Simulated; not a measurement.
# A computed series for MgSe: response to strain

Start from MgSe in the rock salt structure (space group Fm-3m, No. 225; a = 5.4724 Å). Axes: x, y, z lie along the cube axes.

Strains are applied to the cell and any free atomic positions relax; under biaxial strain the out-of-plane vector relaxes too.

Computed with Kohn–Sham DFT with the r2SCAN functional, run with PAW and 500 eV plane waves, no spin-orbit coupling.

| biaxial strain, plane normal [001], relaxed out of plane (%) | band gap (eV) |
|---|---|
| 0 | 2.48 |
| 0.5 | 2.43 |
| 1 | 2.38 |
| 1.5 | ? |
| 2 | 2.29 |
| 2.5 | 2.25 |
| 3 | 2.21 |

Problem. Fit E_g = E₀ + Dε (ε in %) to the rows shown and predict the withheld row.

Solution. Least squares on the printed values gives E₀ = 2.48 eV, D = -90.0 meV per % of strain (largest residual 0.01 eV); this predicts 2.34 eV, and the run gives 2.33 eV, in agreement.

Gaps are Kohn–Sham eigenvalue differences; semilocal functionals usually give less than the measured gap. Whether these cells are dynamically stable was not tested.
